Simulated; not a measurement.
(MgSe)7/(HgSe)7 zinc blende (110) superlattice on HgSe (MgSe held in this type, which need not be the stable form)

A (110) superlattice of 7 layers of MgSe and 7 of HgSe (both in the zinc blende type), in-plane lattice that of HgSe; the cell holds Mg7Se14Hg7 (MgSe held in this type, which need not be the stable form). Offsets are the edge of HgSe less that of MgSe.

Methods: PBE (plane waves to 420 eV, PAW); HSE06 (plane waves to 420 eV, PAW); HSE06 with spin-orbit coupling (plane waves to 420 eV, PAW). Geometries and values that name no level are of the first. Values not marked SOC have no spin–orbit coupling. Its k-point mesh 7×5×1, Fermi–Dirac width 0.01 eV. HSE06 ran on meshes of its own (4×3×1, 5×3×5); its edges and gaps are taken over the mesh and over extra points off it, mostly where PBE has its edges.

- period: 29.80 Å
- in-plane lattice vector: 4.428 Å
- strain of bulk MgSe held on this lattice, in plane and along the normal: +4.45 and +4.37 %, then -3.25 %
- PBE gap of the superlattice over the mesh and listed points off it: under 0.05 eV
- HSE06 gap of the superlattice over the mesh and listed points off it: 0.46 eV
- HSE06+SOC gap of the superlattice over the mesh and listed points off it: 0.39 eV
- valence offset with the HSE06 line-up: +1.02 eV

```yaml
crystal:
  lattice:
    - [4.42790, 0.00000, 0.00000]
    - [0.00000, 6.25722, 0.00000]
    - [0.00000, 0.00000, 29.79640]
  atoms:
    - { symbol: Mg, position: [0.00000, 0.00093, 0.99963] }
    - { symbol: Se, position: [0.50000, 0.23249, 0.00118] }
    - { symbol: Mg, position: [0.50000, 0.50083, 0.06847] }
    - { symbol: Se, position: [0.00000, 0.73757, 0.06811] }
    - { symbol: Mg, position: [0.00000, 0.99929, 0.13699] }
    - { symbol: Se, position: [0.50000, 0.23777, 0.13706] }
    - { symbol: Mg, position: [0.50000, 0.49885, 0.20584] }
    - { symbol: Se, position: [0.00000, 0.73799, 0.20584] }
    - { symbol: Mg, position: [0.00000, 0.99929, 0.27470] }
    - { symbol: Se, position: [0.50000, 0.23777, 0.27463] }
    - { symbol: Mg, position: [0.50000, 0.50083, 0.34322] }
    - { symbol: Se, position: [0.00000, 0.73757, 0.34358] }
    - { symbol: Mg, position: [0.00000, 0.00093, 0.41206] }
    - { symbol: Se, position: [0.50000, 0.23249, 0.41051] }
    - { symbol: Hg, position: [0.50000, 0.50192, 0.48224] }
    - { symbol: Se, position: [0.00000, 0.75528, 0.48290] }
    - { symbol: Hg, position: [0.00000, 0.00672, 0.55694] }
    - { symbol: Se, position: [0.50000, 0.25728, 0.55747] }
    - { symbol: Hg, position: [0.50000, 0.50872, 0.63143] }
    - { symbol: Se, position: [0.00000, 0.75883, 0.63159] }
    - { symbol: Hg, position: [0.00000, 0.00879, 0.70584] }
    - { symbol: Se, position: [0.50000, 0.25910, 0.70584] }
    - { symbol: Hg, position: [0.50000, 0.50872, 0.78026] }
    - { symbol: Se, position: [0.00000, 0.75883, 0.78010] }
    - { symbol: Hg, position: [0.00000, 0.00672, 0.85475] }
    - { symbol: Se, position: [0.50000, 0.25728, 0.85422] }
    - { symbol: Hg, position: [0.50000, 0.50192, 0.92945] }
    - { symbol: Se, position: [0.00000, 0.75528, 0.92879] }
```
